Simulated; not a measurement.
A structure of (Hf,La)(O,F)O alloy cell HfLaFO3 (baddeleyite start) off equilibrium:

```
CELL_PARAMETERS angstrom
      4.72815    -0.06642     5.62147
     -5.76459     5.63703    -0.02837
     -5.49645    -5.37312    -0.11114
ATOMIC_POSITIONS crystal
  Hf 0.75472 0.95926 0.46617
  La 0.70586 0.45652 0.98932
  La 0.29048 0.54588 0.03055
  Hf 0.29490 0.06154 0.51545
  La 0.79131 0.01920 0.02828
  Hf 0.80609 0.57631 0.55898
  La 0.22792 0.49128 0.49244
  Hf 0.25198 0.99533 0.97879
  O  0.01912 0.13876 0.41476
  O  0.01727 0.68936 0.87447
  O  0.01093 0.37136 0.12644
  O  0.01674 0.87181 0.57763
  O  0.55348 0.66369 0.40664
  O  0.47904 0.09567 0.84129
  O  0.51939 0.93078 0.16904
  O  0.51707 0.36396 0.58764
  F  0.31826 0.81218 0.50948
  O  0.33303 0.27277 0.99279
  O  0.54135 0.66416 0.88920
  F  0.64193 0.11444 0.54753
  F  0.01839 0.43167 0.67795
  O  0.17144 0.99966 0.20731
  F  0.88400 0.97259 0.78166
  O  0.83532 0.50183 0.33620
```

Calculation: PBE (plane waves to 420 eV, PAW). Scalar-relativistic, without spin–orbit coupling. Its k-point mesh 4×4×4, Fermi–Dirac width 0.01 eV.

Q: What forces act on the atoms (eV/Å, in the order given), and what is the pressure?

A: 
| atom | Fx | Fy | Fz |
|---|---|---|---|
| Hf1 | -0.111 | -0.127 | -0.082 |
| La2 | 0.146 | 0.046 | -0.014 |
| La3 | -0.062 | 0.012 | 0.080 |
| Hf4 | -0.033 | 0.110 | -0.109 |
| La5 | -0.254 | 0.109 | -0.076 |
| Hf6 | 0.242 | -0.018 | -0.146 |
| La7 | 0.058 | -0.028 | -0.109 |
| Hf8 | 0.205 | 0.078 | 0.047 |
| O9 | 0.129 | 0.037 | 0.044 |
| O10 | 0.010 | -0.099 | -0.031 |
| O11 | -0.014 | -0.095 | 0.064 |
| O12 | -0.032 | 0.053 | -0.012 |
| O13 | -0.007 | 0.096 | 0.058 |
| O14 | 0.023 | -0.092 | 0.226 |
| O15 | 0.111 | -0.158 | 0.137 |
| O16 | -0.202 | -0.103 | -0.095 |
| F17 | 0.063 | -0.101 | -0.032 |
| O18 | -0.111 | 0.192 | -0.019 |
| O19 | -0.111 | -0.002 | 0.070 |
| F20 | -0.167 | 0.149 | 0.071 |
| F21 | 0.158 | -0.018 | -0.088 |
| O22 | 0.039 | -0.018 | -0.126 |
| F23 | -0.059 | -0.051 | -0.014 |
| O24 | -0.023 | 0.028 | 0.154 |

Pressure: 1.82 GPa.
